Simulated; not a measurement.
MgO with two functionals, electrons 1.0×10^22 cm⁻³

Consider MgO in the rock salt structure (space group Fm-3m, No. 225; a = 4.254 Å).

(Cell as relaxed with PBE.)

Levels (PAW): PBE (420 eV, spin-orbit coupling left out); PBEsol (420 eV, no spin-orbit coupling).

Each level relaxes its own structure.

```
base                     PBE   PBEsol
-------------------  -------  -------
volume per atom      9.62 Å³  9.35 Å³
lattice parameter a  4.254 Å  4.214 Å
band gap             4.46 eV  4.62 eV
```

Perturbation: 0.192 electrons added to each PBE cell and 0.187 to each smaller PBEsol cell, in both a density of 1.0×10^22 cm⁻³, with a uniform compensating background at fixed cell and a 300 K Fermi–Dirac width.

```tsv
quantity	PBE	PBEsol
gap between the host's bands	4.24 eV	___
Fermi level relative to the doped band's edge (positive inside the band; to 0.05 eV)	+2.75 eV	___
shift of the gap caused by the change	-0.23 eV	___
gap character	direct at Γ	___
```

**Question.** Given the PBE results, estimate those of PBEsol.

**Answer.** 
- gap between the host's bands, PBEsol: 4.43 eV
- Fermi level relative to the doped band's edge (positive inside the band; to 0.05 eV), PBEsol: +2.75 eV
- shift of the gap caused by the change, PBEsol: -0.19 eV
- gap character, PBEsol: direct at Γ

PBE's gap between the host's bands lies 0.19 eV below PBEsol's; PBE's shift of the gap caused by the change lies a few hundredths of an eV below PBEsol's; the two agree on the Fermi level from band edge and gap character. Neither level is exact; PBEsol is the comparison here, not a measurement.

Carriers are added with a uniform compensating background; total energy and stress of such cells depend on the potential's zero and are not compared; many-body gap narrowing is missing at this level. Relaxations started from symmetric cells, and stability against distortions was not tested.
